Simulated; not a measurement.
**Relaxation of cell and atoms of ZnTe (F-43m, 2 atoms in the cell) at several settings**

```
CELL_PARAMETERS angstrom
      0.00000     2.97984     2.97984
      2.97984     0.00000     2.97984
      2.97984     2.97984     0.00000
ATOMIC_POSITIONS crystal
  Zn 0.50000 0.50000 0.50000
  Te 0.25000 0.25000 0.25000
```

Base: PBE, PAW files. Its settings: basis.ecutwfc = 420 eV; kpoints.mp_grid.grid = 7 7 7; hamiltonian.xc = pbe; hamiltonian.pseudopotentials = {kind: paw} (an earlier, softer set of the program's PAW files); scf.occupations.method = gaussian; scf.occupations.width = 0.05 eV. Starting volume 26.46 Å³ per atom.

Each line gives the change from the base single point and the result:

- hamiltonian.dispersion: default → d3bj; relax: default → cell and atoms [DFT, PBE-D3BJ, plane waves, PAW files]: pressure -0.05 GPa; final cell a = b = c = 4.3041 Å, α = β = γ = 60.00°; final volume per atom 28.19 Å³; relaxation steps 4.
- relax: default → cell and atoms; relax.cell.p_target: default → -2 GPa: pressure -2.02 GPa; final cell a = b = c = 4.447 Å, α = β = γ = 60.00°; final volume per atom 31.10 Å³; relaxation steps 5; free energy against the base single point -41.3 meV/atom.

The starting cell comes from a database of computed structures (which also holds hypothetical and non-ambient phases and stackings), without a prior relaxation at this level. Its lattice was rescaled by a random factor within 2.5 % of one. The program's pressure includes its estimate of the finite-basis (Pulay) stress.

Left out of this page: 1 run of the series outside the window shown, repeating another row's setting, or not comparable.

Keys are those of the program.
